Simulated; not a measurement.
Start of a relaxation of (Ti,Zr)B2 alloy cell TiZrB4 (AlB2 type start), prepared with a machine-learned potential:

```yaml
crystal:
  lattice:
    - [0.00151, -5.37778, 3.39935]
    - [3.10590, 5.37658, 3.39883]
    - [-6.20380, -0.00160, 3.39406]
  atoms:
    - { symbol: Ti, position: [0.79960, 0.29987, 0.90612] }
    - { symbol: Ti, position: [0.60040, 0.10013, 0.29388] }
    - { symbol: Zr, position: [0.20000, 0.20000, 0.60000] }
    - { symbol: Zr, position: [0.59754, 0.59845, 0.80722] }
    - { symbol: Ti, position: [0.00057, 0.00429, 0.00370] }
    - { symbol: Ti, position: [0.39943, 0.39570, 0.19630] }
    - { symbol: Zr, position: [0.80246, 0.80155, 0.39277] }
    - { symbol: Zr, position: [0.00080, 0.49829, 0.49496] }
    - { symbol: Zr, position: [0.39920, 0.90171, 0.70504] }
    - { symbol: Ti, position: [0.20000, 0.70000, 0.10000] }
    - { symbol: B, position: [0.80056, 0.63214, 0.06743] }
    - { symbol: B, position: [0.59543, 0.42440, 0.45655] }
    - { symbol: B, position: [0.19358, 0.53132, 0.77554] }
    - { symbol: B, position: [0.60689, 0.94354, 0.97683] }
    - { symbol: B, position: [0.99416, 0.32895, 0.16160] }
    - { symbol: B, position: [0.39904, 0.73100, 0.35691] }
    - { symbol: B, position: [0.79912, 0.13452, 0.56539] }
    - { symbol: B, position: [0.00066, 0.83618, 0.67352] }
    - { symbol: B, position: [0.40043, 0.23459, 0.87609] }
    - { symbol: B, position: [0.20421, 0.03496, 0.25933] }
    - { symbol: B, position: [0.00096, 0.66900, 0.84309] }
    - { symbol: B, position: [0.79311, 0.45646, 0.22317] }
    - { symbol: B, position: [0.39934, 0.56382, 0.52648] }
    - { symbol: B, position: [0.80457, 0.97560, 0.74345] }
    - { symbol: B, position: [0.19579, 0.36504, 0.94067] }
    - { symbol: B, position: [0.59944, 0.76786, 0.13257] }
    - { symbol: B, position: [0.99957, 0.16541, 0.32391] }
    - { symbol: B, position: [0.20642, 0.86868, 0.42446] }
    - { symbol: B, position: [0.60088, 0.26548, 0.63461] }
    - { symbol: B, position: [0.40584, 0.07105, 0.03840] }
```

These are PBE (plane waves to 420 eV, PAW) values and carry that method's errors. Spin–orbit coupling is left out; the runs are not spin-polarised. Its k-point mesh 6×5×5, Fermi–Dirac width 0.05 eV.

Held fixed: nothing of the cell; free forces relaxed under 0.03 eV/Å.

### Question
What does it relax into, and how much energy is released?

### Answer
The energy falls by 0.134 eV, and the end has space group P-1.

```yaml
crystal:
  lattice:
    - [0.00228, -5.38120, 3.40676]
    - [3.10906, 5.37923, 3.40574]
    - [-6.20605, -0.00249, 3.39865]
  atoms:
    - { symbol: Ti, position: [0.79771, 0.29869, 0.90259] }
    - { symbol: Ti, position: [0.60229, 0.10131, 0.29741] }
    - { symbol: Zr, position: [0.20000, 0.20000, 0.60000] }
    - { symbol: Zr, position: [0.59753, 0.59882, 0.80280] }
    - { symbol: Ti, position: [0.99933, 0.99987, 0.00179] }
    - { symbol: Ti, position: [0.40067, 0.40013, 0.19821] }
    - { symbol: Zr, position: [0.80247, 0.80118, 0.39720] }
    - { symbol: Zr, position: [0.00074, 0.50013, 0.49767] }
    - { symbol: Zr, position: [0.39926, 0.89987, 0.70233] }
    - { symbol: Ti, position: [0.20000, 0.70000, 0.10000] }
    - { symbol: B, position: [0.80058, 0.63161, 0.06665] }
    - { symbol: B, position: [0.59702, 0.42757, 0.46009] }
    - { symbol: B, position: [0.19459, 0.53131, 0.77250] }
    - { symbol: B, position: [0.60409, 0.93987, 0.97310] }
    - { symbol: B, position: [0.99718, 0.32980, 0.16268] }
    - { symbol: B, position: [0.40022, 0.73308, 0.36050] }
    - { symbol: B, position: [0.79878, 0.13423, 0.56670] }
    - { symbol: B, position: [0.00033, 0.83531, 0.67129] }
    - { symbol: B, position: [0.39977, 0.23380, 0.87321] }
    - { symbol: B, position: [0.20452, 0.03528, 0.26181] }
    - { symbol: B, position: [0.99978, 0.66692, 0.83950] }
    - { symbol: B, position: [0.79591, 0.46013, 0.22690] }
    - { symbol: B, position: [0.39967, 0.56469, 0.52871] }
    - { symbol: B, position: [0.80298, 0.97243, 0.73991] }
    - { symbol: B, position: [0.19548, 0.36472, 0.93819] }
    - { symbol: B, position: [0.59942, 0.76839, 0.13335] }
    - { symbol: B, position: [0.00023, 0.16620, 0.32679] }
    - { symbol: B, position: [0.20541, 0.86869, 0.42750] }
    - { symbol: B, position: [0.60122, 0.26577, 0.63330] }
    - { symbol: B, position: [0.40282, 0.07020, 0.03732] }
```
